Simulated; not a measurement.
The reference is InSb in the zinc blende structure (space group F-43m, No. 216; a = 6.6350 Å). Axes: x, y, z lie along the cube axes.

(Cell as relaxed with PBE.)

Levels (PAW, earlier PAW set): PBE (420 eV, without spin-orbit coupling); r2SCAN (500 eV, no spin-orbit coupling).

Each level relaxes its own structure.

```json
[
 {"base": "volume per atom", "PBE": "36.51 Å³", "r2SCAN": "35.24 Å³"},
 {"base": "lattice parameter a", "PBE": "6.635 Å", "r2SCAN": "6.557 Å"},
 {"base": "band gap", "PBE": "zero", "r2SCAN": "zero"}
]
```

It is then changed as follows: strain tensor (xx, yy, zz, yz, xz, xy) = (+0.55, −2.20, +0.12, +1.11, −0.99, −0.14) %; the atoms relax in the strained cell.

| quantity | PBE | r2SCAN |
|---|---|---|
| largest internal atomic displacement | 0.016 Å | (withheld) |
| valley order (the lowest conduction-band minima on the path, energy above the VBM, named in the base's zone) | Γ 0.04 eV; L along [1-11] 0.21 eV; L along [11-1] 0.35 eV; L along [111] 0.36 eV | (withheld) |
| shortest interatomic distance | 2.846 Å | (withheld) |
| energy relative to the base (free energy F) | +5.0 meV/atom | (withheld) |

Problem. Predict the r2SCAN column.

Solution. 
- largest internal atomic displacement, r2SCAN: 0.016 Å
- valley order (the lowest conduction-band minima on the path, energy above the VBM, named in the base's zone), r2SCAN: Γ 0.07 eV; L along [1-11] 0.54 eV; L along [11-1] 0.69 eV; L along [111] 0.69 eV
- shortest interatomic distance, r2SCAN: 2.813 Å
- energy relative to the base (free energy F), r2SCAN: +5.5 meV/atom

Both order the valleys alike; PBE's shortest interatomic distance lies 0.033 Å above r2SCAN's (1.2 %); PBE's energy relative to the base lies 0.6 meV/atom below r2SCAN's; the two agree on the largest internal atomic displacement. Neither level is exact; r2SCAN is the comparison here, not a measurement.

Spin-orbit coupling, missing from the scalar runs, can matter with Sb. Stability against distortions was not tested. The final runs are not spin-polarised. Gaps under 0.05 eV, about the width of the smearing, are given as zero. The zero or small gap of InSb can change with the level of theory.
